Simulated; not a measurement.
Reference: Mg₂Si (Fm-3m), r2SCAN with spin-orbit coupling, rigid bands (plane waves, PAW); axes and stresses refer to this cell.

```
CELL_PARAMETERS angstrom
      0.00000     3.16898     3.16898
      3.16898     0.00000     3.16898
      3.16898     3.16898     0.00000
ATOMIC_POSITIONS crystal
  Mg 0.25000 0.25000 0.25000
  Mg 0.75000 0.75000 0.75000
  Si 0.00000 0.00000 0.00000
```

The electron conductivity mass is 0.29 mₑ. The band gap comes out as 0.44 eV and the Seebeck coefficient, n-type 1e19 cm⁻³ comes out as -239 μV/K.

Task: After one change the values are electron conductivity mass 0.27 mₑ; band gap 0.34 eV; Seebeck coefficient, n-type 1e19 cm⁻³ -247 μV/K. Name the change that produced these shifts.
A) biaxial stress xx = yy = -1 GPa (compression positive)
B) biaxial stress xx = yy = 2 GPa (compression positive)
C) uniaxial stress along [111] of 2 GPa (compression positive)
D) biaxial stress xx = yy = 1 GPa (compression positive)

Result: C, uniaxial stress along [111] of 2 GPa (compression positive)

Masses are for dilute carriers at 300 K, harmonic means over directions unless an axis is named. Seebeck coefficients are for the stated density at 300 K, with one relaxation time for all states and whether or not that doping can be reached. Stresses and pressures are the targets of the relaxation.  The structure type is held under load, also where the real crystal would transform.
